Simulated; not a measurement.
Output of an unnamed-code run (abridged):

```
WARN dft: RAYON_NUM_THREADS=1 ignored (pool sized by the plan → 1); use --threads N
basis.fft_grid_basis auto: the FFT boxes are laid along the combinations [[1, 0, -1], [0, 1, -1], [0, 0, 1]] of the cell's own vectors, 3.320, 3.320 and 9.728 …
Pseudopotentials: kind: paw
Pseudopotential: Cr, paw, valence charge 14
Pseudopotential: Tl, paw, valence charge 13
Pseudopotential: Se, paw, valence charge 16
Crystal: 4 atoms, lattice volume = 91.064 Å³
Basis set: ecut = 420 eV, 1801 PW (Γ), FFT grids on a1−a3, a2−a3, a3
Bands: 38, of which v1, the nominal top of the filled ones, is band 30 counted from 1 (29 counted from 0)
Symmetry: 6 space group operations
Space group: R3m (ITA 160), of the structure as read, at distance tolerance 4.5e-5 Å
Magnetic group: BNS 160.65 (UNI 1295), of the structure as read, at distance tolerance 4.5e-5 Å
k-points: 44 of 343 (time reversal used)
PAW frozen core: Cr, regenerated for the run's functional, and the local potential with it
PAW frozen core: Tl, regenerated for the run's functional, and the local potential with it
PAW frozen core: Se, regenerated for the run's functional, and the local potential with it
Initial density: superposition of atomic densities (chi_scale 0.1, normalization cell, long waves 24 % of neutral atoms (reshape's long-wave potential 1.24 eV rms, cloud 2.65 Å wide))
Starting moments: Σ|m| = 3 μB on 1 of 4 sites
Initial wavefunctions: pseudopotential atomic-orbital guess
Eigensolver: davidson
Functional: x = slater, c = lda
SCF iter   1: F=—  HF=-25243.759781 eV  |F-HF|=—  |Δ(HF+E_count)|=         —  Δρ=8.58e-2 (↑8.58e-2 ↓5.35e-2)  dr2=2.60e1  dr2_m=3.28e0  M=0.586 μB ∫|m|=0.823 μB  β_m=0.30  ethr=3.10e-3  ⟨swp⟩=6.5  Hψ=12291  notcnv=0
Mixer restart at iter 1: flushing history
all-band conjugate gradients solve this SCF's bands
preconditioner: auto → Kerker (q_TF=auto, 2.538 Å⁻¹)
spin=Collinear: Kerker preconditioning applied to the charge; magnetization (m = ρ↑ − ρ↓) channel mixes plain (no charge-response kernel on spin).
SCF iter   2: F=—  HF=-25241.897819 eV  |F-HF|=—  |Δ(HF+E_count)|=    1.86e0  Δρ=6.23e-2 (↑6.23e-2 ↓4.58e-2)  dr2=1.71e1  dr2_m=1.99e0  M=0.419 μB ∫|m|=0.645 μB  β_m=0.65  ethr=3.10e-3  ⟨swp⟩=2.1  Hψ=4900  notcnv=0  defer=205
   [... lines left out ...]
SCF iter  16: F=—  HF=-25239.094380 eV  |F-HF|=—  |Δ(HF+E_count)|=   6.65e-7  S|Δr|=    0.00e0  Δρ=2.27e-5 (↑2.27e-5 ↓5.33e-6)  dr2=6.09e-7  dr2_m=1.45e-7  M=0.321 μB ∫|m|=0.484 μB  β_m=0.82  ethr=4.55e-9  ⟨swp⟩=2.0  Hψ=3969  notcnv=0  defer=227
SCF iter  17: F=—  HF=-25239.094380 eV  |F-HF|=—  |Δ(HF+E_count)|=   2.14e-8  S|Δr|=    0.00e0  Δρ=4.14e-6 (↑4.14e-6 ↓3.05e-6)  dr2=3.74e-8  dr2_m=9.36e-9  M=0.321 μB ∫|m|=0.485 μB  β_m=0.81  ethr=1.69e-10  ⟨swp⟩=9.4  Hψ=16271  notcnv=0
SCF iter  18: F=—  HF=-25239.094380 eV  |F-HF|=—  |Δ(HF+E_count)|=  3.60e-10  S|Δr|=    0.00e0  Δρ=3.22e-6 (↑3.22e-6 ↓1.16e-6)  dr2=4.90e-8  dr2_m=1.14e-9  M=0.321 μB ∫|m|=0.485 μB  β_m=0.72  ethr=6.35e-11  ⟨swp⟩=4.0  Hψ=9533  notcnv=0
SCF iter  19: F=-25239.094380 eV  HF=-25239.094380 eV  |F-HF|=1.49e-8  |Δ(HF+E_count)|=   2.85e-9  S|Δr|=    0.00e0  Δρ=1.59e-6 (↑1.59e-6 ↓9.23e-7)  dr2=1.60e-8  dr2_m=1.26e-10  M=0.321 μB ∫|m|=0.485 μB  ethr=6.35e-11  ⟨swp⟩=3.1  Hψ=8660  notcnv=0
SCF 1 converged in 19 iterations: F = -25239.094380 eV  dr2 = 1.60e-8
Stability not checked (fill_not_monotonic)
SCF converged after 19 iterations
Magnetization: 0.3212 μB (29.6606 up, 29.3394 down)
Absolute magnetization: 0.4835 μB (∫|ρ↑−ρ↓|, with the PAW one-centre terms)
Spin contamination: 0.0151 ħ² per cell (⟨S²⟩ above its minimum at these occupations)
Per-site moments (μB) at R_I (Å): [(0.36708577845730905, 1.0083537844993222), (0.0032543306383351726, 1.3425131563593755), (-0.026143120216579344, 1.0110126702413031), (-0.02434709688531121, 1.0083537844993222)]
Free energy (F): -25239.094380 eV
Harris-Foulkes:  -25239.094380 eV  (|F-HF|=1.49e-8)
Internal energy: -25239.092150 eV  (E = F + TS)
E sigma→0 (E₀):  -25239.093637 eV
Entropy (-TS):   -0.002230 eV (-0.558 meV/atom)
Fermi energy:    10.086994 eV
--- Per-component energies (eV) ---
  E_band       = -1005.495094
  E_kinetic    = 791.962993
  E_local      = -10090.004458  (includes V_loc(G=0)·N_el)
  E_nonlocal   = -333.770716
  E_hartree    = 4990.848580
  E_xc         = -469.223210
  E_vxc        = -452.418540  (∫ρ·V_xc dr)
  E_paw        = -15144.789784  (= ΣΔE_a)
  E_vpaw       = -902.952646  (= ΣTr[D̂ρ^β])
  E_aug_tail   = 0.000105  (compensation charges beyond the density's cutoff)
  E_ewald      = -4988.774065
  E_core_change = 4.658404  (= ΣΔE_core)
  E_smearing   = -0.002230  (= −TS)
  E_closure    = 0.000000  (closes the sum)
  Σ components = -25239.094380   (vs F -25239.094380, Δ=0.00e0)
--- Forces (eV/Å), atoms counted from 1 ---
  atom   1  Cr     0.00000000     0.00000000    -0.03869648
  atom   2  Tl     0.00000000    -0.00000000     0.04734822
  atom   3  Se     0.00000000     0.00000001    -0.51971595
  atom   4  Se     0.00000000    -0.00000001     0.51101513
  max |Σ_I F_I| component: 4.91e-5 eV/Å
--- Stress (GPa, compression-positive) ---
       -6.400761       0.000000       0.000000
        0.000000      -6.400761      -0.000000
        0.000000      -0.000000      -6.161794
  P = ⅓ Tr σ = -6.3211 GPa (-63.211 kbar)
  The stress holds the Pulay correction. Without it, at fixed plane waves, as pw.x and ABINIT print it: P = -6.3455 GPa
--- Band table (eV; the first three rows and the last of 88) ---
  k-point 0 ↑: bands = ["-61.6101", "-38.4004", "-38.4004", "-38.3802", "-38.3802", "-38.3720", "-38.3375", "-38.3375", "-38.3117", "-38.3117", "-38.3010", "-33.3028", "-33.3028", "-33.2965", "-5.2110", "-4.0410", "-1.7744", "-1.5252", "-1.5252", [...]
  k-point 1 ↑: bands = ["-61.6093", "-38.4004", "-38.3997", "-38.3805", "-38.3803", "-38.3716", "-38.3375", "-38.3368", "-38.3119", "-38.3118", "-38.3006", "-33.3134", "-33.3052", "-33.2940", "-4.9642", "-3.8509", "-1.6956", "-1.5355", "-1.4176", [...]
  k-point 2 ↑: bands = ["-61.6074", "-38.4004", "-38.3980", "-38.3810", "-38.3806", "-38.3708", "-38.3375", "-38.3351", "-38.3125", "-38.3120", "-38.2998", "-33.3370", "-33.3106", "-33.2885", "-4.3235", "-3.3606", "-1.7521", "-1.4228", "-1.3642", [...]
  k-point 43 ↓: bands = ["-61.2188", "-38.4063", "-38.4056", "-38.3859", "-38.3858", "-38.3771", "-38.3437", "-38.3430", "-38.3177", "-38.3176", "-38.3065", "-32.9799", "-32.9716", "-32.8259", "-4.9683", "-3.8937", "-1.6901", "-1.5325", "-1.4164", [...]
```

The structure:

```
CELL_PARAMETERS angstrom
      1.66023     0.95853     9.53722
     -1.66023     0.95853     9.53722
      0.00000    -1.91706     9.53722
ATOMIC_POSITIONS crystal
  Cr 0.99610 0.99610 0.99610
  Tl 0.16267 0.16267 0.16267
  Se 0.38280 0.38280 0.38280
  Se 0.27642 0.27642 0.27642
```
Moments meant for the start (each program seeds them in its own way; μB, in the order of the atoms Cr Tl Se Se): 3.0 0.0 0.0 0.0.

What input produced this log?

Other spellings and defaults could give the same log, and not every line can be read from it. The input that was run (DFT, LDA (PW92), plane waves, PAW files made with PBE):

Unnamed-code input:
```yaml
crystal:
  lattice:
    - [1.660225, 0.958531, 9.537223]
    - [-1.660225, 0.958531, 9.537223]
    - [0.000000, -1.917063, 9.537223]
  atoms:
    - { symbol: Cr, position: [0.996097, 0.996097, 0.996097], spin: 3.0 }
    - { symbol: Tl, position: [0.162670, 0.162670, 0.162670] }
    - { symbol: Se, position: [0.382803, 0.382803, 0.382803] }
    - { symbol: Se, position: [0.276420, 0.276420, 0.276420] }
basis:
  ecutwfc: 420.0
kpoints:
  mp_grid:
    grid: [7, 7, 7]
hamiltonian:
  xc: lda
  pseudopotentials:
    paw: { folder: ./paw }
    kind: paw
magnetization:
  spin_polarized: true
scf:
  occupations:
    method: cold
    width: 0.1
output:
  forces: true
  eigenvalues: true
  stress: true
```

The starting cell comes from a database of computed structures (which also holds hypothetical and non-ambient phases and stackings), without a prior relaxation at this level. Spin-orbit coupling is off. The moments shrank to a small part of their start, a low-spin state that need not be the lowest. With a pressure of about -6 GPa the cell is away from its equilibrium volume at this level. The unnamed code's pressure includes its estimate of the finite-basis (Pulay) stress.

The unnamed code is a first-principles code.
